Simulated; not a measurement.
Consider La2O3 (space group P-3m1, No. 164; a = 3.940 Å, c = 6.188 Å).

(Cell as relaxed with PBE.)

Levels (PAW): PBE (420 eV, without spin-orbit coupling); PBEsol (420 eV, scalar-relativistic without spin-orbit coupling).

Each level relaxes its own structure.

```json
[
 {"base": "volume per atom", "PBE": "16.64 Å³", "PBEsol": "15.96 Å³"},
 {"base": "lattice parameter a", "PBE": "3.940 Å", "PBEsol": "3.906 Å"},
 {"base": "band gap", "PBE": "3.83 eV", "PBEsol": "3.77 eV"}
]
```

The change: cell and atoms relaxed at a pressure of 3 GPa.

| quantity | PBE | PBEsol |
|---|---|---|
| shift of the gap caused by the change | +0.02 eV | … |
| shortest interatomic distance | 2.358 Å | … |
| mean gap deformation potential ΔEg/Δln V | -0.8 eV | … |

### Question
Given the PBE results, estimate those of PBEsol.

### Answer

- shift of the gap caused by the change, PBEsol: 0.00 eV
- shortest interatomic distance, PBEsol: 2.338 Å
- mean gap deformation potential ΔEg/Δln V, PBEsol: +0.2 eV

PBE's shift of the gap caused by the change lies 0.026 eV above PBEsol's; PBE's shortest interatomic distance lies 0.020 Å above PBEsol's (0.8 %); PBE's mean gap deformation potential ΔEg/Δln V lies 1.0 eV below PBEsol's. Neither level is exact; PBEsol is the comparison here, not a measurement.

Load acts through the strain it causes; cell and atoms are relaxed under it. Whether these cells are dynamically stable was not tested.
